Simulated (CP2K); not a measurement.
# A short convergence ladder for K2Pt (Fm-3m, 3 atoms in the cell)

```
K2Pt
1.0
    5.33176     0.00000     0.00000
    2.66588     4.61744     0.00000
    2.66588     1.53914     4.35336
K Pt
2 1
Cartesian
  7.99763   4.61744   3.26502
  2.66588   1.53915   1.08834
  0.00000   0.00000   0.00000
```

Base method: LDA (Pade form), GPW, DZVP-MOLOPT-SR-GTH basis, GTH-PADE potentials (GTH_POTENTIALS) in CP2K 2026.2.

Base settings: CUTOFF = 500 Ry; REL_CUTOFF = 50 Ry; SMEAR/METHOD = FERMI_DIRAC; ELECTRONIC_TEMPERATURE = 580.23 K; KPOINTS/SCHEME = MONKHORST-PACK 3 3 3; XC_FUNCTIONAL = PADE; K/BASIS_SET = DZVP-MOLOPT-SR-GTH; K/POTENTIAL = GTH-PADE-q9; Pt/BASIS_SET = DZVP-MOLOPT-SR-GTH; Pt/POTENTIAL = GTH-PADE-q18.

Core times come from one kind of shared machine, to one figure; runs under 30 s give none.

**The size of a vacancy's supercell**

On K2Pt (Fm-3m, 6 atoms in the cell), and larger cells.

In this ladder: GAMMA_CENTERED = T.

Steps: 2 x 1 x 1 supercell, one Pt atom taken out, nothing relaxed; 2 x 2 x 1 supercell, one Pt atom taken out, nothing relaxed; then 2 x 2 x 2. The mesh goes from 3 to 2 points along each doubled axis, which is less than in proportion: the sampling grows denser along the ladder, so part of the change may come from the mesh and not from the size.

Only quantities that move along the ladder and can be compared are tabulated.

| atoms | energy of the cell with the vacancy less the whole one (holds the removed atom on the program's zero: only its change counts) (eV) | core time / last (rough) |
|---|---|---|
| 6 | 3284.679 | 0.3 |
| 12 | 3284.612 | 0.4 |
| 24 | 3284.536 | 1 |

Smallest size that holds the energy of the cell with the vacancy less the whole one (holds the removed atom on the program's zero: only its change counts) within 0.1 eV: not settled: the last two steps still differ by 0.076 eV, over half the tolerance, so the ladder does not show it.

On the base run: the starting cell comes from a database of computed structures (which also holds hypothetical and non-ambient phases and stackings), without a prior relaxation at this level. Its lattice was rescaled by up to half a per cent. Values carry the incompleteness of an atom-centred basis.
